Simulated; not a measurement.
## BaZrO3: band gap against strain

BaZrO3 (cubic perovskite, Pm-3m, 15.107 Å³/atom at rest) under an equal strain ε in the (111) plane with the normal axis free, as in a coherent film. PBE in a plane-wave DFT program (PAW, default set), 420 eV, 8×8×8 Γ-centred mesh, Fermi-Dirac smearing 0.05 eV; ions are relaxed within the symmetry of each cell. Gaps are the smallest over the k-mesh and a band path, without spin-orbit coupling; in all rows the valence edge lies at about 1.3 Å⁻¹ from Γ and the conduction edge at Γ.

Here s stands for strain and Eg for gap.

| strain (%) | gap (eV) |
|---|---|
| -2.50 | ? |
| -1.50 | 3.13 |
| -1.00 | 3.15 |
| -0.50 | 3.17 |
| 0.00 | 3.18 |

### Question
Fit Eg against s with a straight line, and predict the withheld value at s = -2.50.

### Answer
Means: s -0.75000, Eg 3.157. About the means, the sum of products is 0.042500 and the sum of squares of s is 1.2500; the slope is their ratio. Least squares gives Eg = 3.183 + 0.0340·s. Residuals (row less fit): -0.002, 0.001, 0.004, -0.003; standard error 0.004 (degrees of freedom: 2). Over these rows the gap moves by 3.4 ± 0.3 eV per unit strain. At the withheld row, Eg = 3.183 + 0.0340 × (-2.5) = 3.098 eV. The calculation gives 3.07 eV, 0.028 eV below the prediction (25.5 % of the range of Eg over all five rows, the withheld one included). The row lies outside the fitted rows, so this is an extrapolation. The fitted rows scatter only by rounding.

The primitive cell can neither tilt nor turn polar against its symmetry, as such crystals can under strain. Rows are the converged runs of the series near zero and its far end; series whose fitted rows scatter by over a few per cent of the range, as at a crossing or softening among them, aren't shown in this form. Most that stay on the fit to the last digits aren't either.
